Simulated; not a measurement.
Response to strain in Be2C

Base system: Be₂C (space group Fm-3m, No. 225).

```yaml
crystal:
  lattice:
    - [0.00000, 2.16425, 2.16425]
    - [2.16425, 0.00000, 2.16425]
    - [2.16425, 2.16425, 0.00000]
  atoms:
    - { symbol: Be, position: [0.25000, 0.25000, 0.25000] }
    - { symbol: Be, position: [0.75000, 0.75000, 0.75000] }
    - { symbol: C, position: [0.00000, 0.00000, 0.00000] }
```

Cartesian axes are those of the cell as printed.

Strains are applied to the cell and any free atomic positions relax; under biaxial strain the out-of-plane vector relaxes too.

Method: PBE, PAW, cutoff 420 eV, no spin-orbit coupling.

Notes on the quantities. energy relative to the base: free energy F.

```tsv
biaxial strain, plane normal [111], relaxed out of plane (%)	energy relative to the base (meV/atom)
-2.5	14.6
-1.67	6.4
-1.25	?
-0.83	1.5
-0.42	0.4
0	0.0
```

Problem. Fit ΔE = Aε² + Bε³ (ε in %) to the rows shown and predict the withheld row.

Solution. Least squares on the printed values gives A = 2.19 and B = -0.059 meV/atom (largest residual 0.0 meV/atom); this predicts 3.5 meV/atom, and the run gives 3.5 meV/atom, in agreement.

No phonon test of stability was made.
